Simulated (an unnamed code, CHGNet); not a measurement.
**Ladder of methods for the lattice parameter a of cubic perovskite RbZnF3**

Reference value: 4.122 Å (measured, temperature not stated, no zero-point or thermal correction; as tabulated in Moreira and Dias (2007), arXiv:cond-mat/0703451).

```csv
level (code),value (Å),difference (%)
CHGNet 0.3.0 (CHGNet),4.188,+1.60
PBE (unnamed code),4.188,+1.60
PBE-D4 (unnamed code),4.164,+1.02
r²SCAN (unnamed code),4.107,-0.36
PBE0 (unnamed code),4.135,+0.32
```

The reference's temperature isn't stated, so close values are not ranked against it. Off by more than 1.25 % (a bound picked here): CHGNet 0.3.0 (+1.60 %), PBE (+1.60 %).

The reference has no zero-point or thermal correction, while the calculations are for a static lattice, so the differences are not the levels' errors alone. A static lattice is as a rule a little smaller than the measured one.  CHGNet 0.3.0, PBE, PBE-D4, r²SCAN, PBE0: the relaxation could not lower the start's symmetry, so the cell can be a saddle point above a distorted one. Cutoffs and k meshes differ between the levels. The unnamed code's density-functional and Hartree–Fock values are scalar-relativistic unless marked +SOC, with PAW data made under PBE.

Machine-learned potentials (CHGNet 0.3.0) are trained on DFT data, which may include these solids.

Differences are worked out from the printed values.

The unnamed code is a quantum-chemistry and plane-wave program.
